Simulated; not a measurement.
Base system: Ta in the bcc (W type) structure (space group Im-3m, No. 229; relaxed with 0.1 eV smearing).

```yaml
crystal:
  lattice:
    - [-1.66023, 1.66023, 1.66023]
    - [1.66023, -1.66023, 1.66023]
    - [1.66023, 1.66023, -1.66023]
  atoms:
    - { symbol: Ta, position: [0.00000, 0.00000, 0.00000] }
```

Cartesian axes are those of the cell as printed.

All numbers come from PBE (PAW; 420 eV plane waves; no SOC).

Before the change:

The pressure is 0.0 GPa. The shortest interatomic distance is 5.434 bohr.

It is then changed as follows: uniaxial strain ε_zz = +0.50 %, all other strain components held at zero, atoms relaxed at fixed cell.

Problem. How does this affect the pressure?

Solution. The pressure (mean of the normal stresses, compression positive) goes from zero to -1.0 GPa.

Problem. What does the calculation give for the shortest interatomic distance after the change?

Solution. The shortest interatomic distance increases by 0.009 bohr, from 5.434 bohr to 5.443 bohr.

Whether these cells are dynamically stable was not tested. The final runs are not spin-polarised.
